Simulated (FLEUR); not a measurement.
## Converging the k-point mesh at a smearing width of 0.05 eV: Ca (Fm-3m, 1 atom in the cell)

```
CELL_PARAMETERS angstrom
      0.00000     2.79837     2.79837
      2.79837     0.00000     2.79837
      2.79837     2.79837     0.00000
ATOMIC_POSITIONS crystal
  Ca 0.00000 0.00000 0.00000
```

Method of the run: PBEsol, all-electron FLAPW (FLEUR), scalar-relativistic valence.

Base settings: Kmax = 3.8 1/bohr; GmaxXC = 15.2 1/bohr; xcFunctional = PBEs; jspins = 1; l_soc = F; mode = hist; fermiSmearingEnergy = 0.00367493 Htr; mesh (inpgen div1-3) = 5 5 5; inpgen gamma flag = false; Gmax = 15.2 1/bohr.

In this ladder: fermiSmearingEnergy = 0.00183747 Htr. Moved along: kpt_gamma.

The second cell is the first with its lattice scaled by 0.98.

Only quantities that move along the ladder and can be compared are tabulated.

The starting cell has typed, rounded lattice constants, without a prior relaxation at this level. Its lattice was rescaled by up to half a per cent. Values depend on the basis (sphere radii, cutoffs, local orbitals), which need not be converged.

Steps (kpt_div): 4 4 4; 5 5 5; 6 6 6; 8 8 8; 9 9 9; 11 11 11; 14 14 14; 16 16 16; 20 20 20; 24 24 24.

Q: What is the coarsest kpt_div that holds the free energy within 0.5 meV/atom of the last step, with all finer ones?

A: 14 14 14; the step before is off by 0.54 meV/atom.

Q: What is the coarsest kpt_div that holds the energy of the compressed cell less the first within 1 meV/atom of the last step, with all finer ones?

A: 8 8 8; the step before is off by 1.1 meV/atom.

| kpt_div | free energy less the last step's (meV/atom) | energy of the compressed cell less the first (meV/atom) |
|---|---|---|
| 4 4 4 | -64.01 | -9.87 |
| 5 5 5 | 5.32 | -14.72 |
| 6 6 6 | 22.29 | -13.45 |
| 8 8 8 | -0.08 | -12.55 |
| 9 9 9 | 2.05 | -12.11 |
| 11 11 11 | -0.54 | -12.44 |
| 14 14 14 | -0.40 | -12.35 |
| 16 16 16 | 0.18 | -12.41 |
| 20 20 20 | -0.02 | -12.36 |
| 24 24 24 | 0.00 | -12.35 |

The energy difference between the two cells stays within 1 meV/atom of the last step's from 8 8 8 on, the total only from 11 11 11 on: much of the error is common to both cells and cancels.
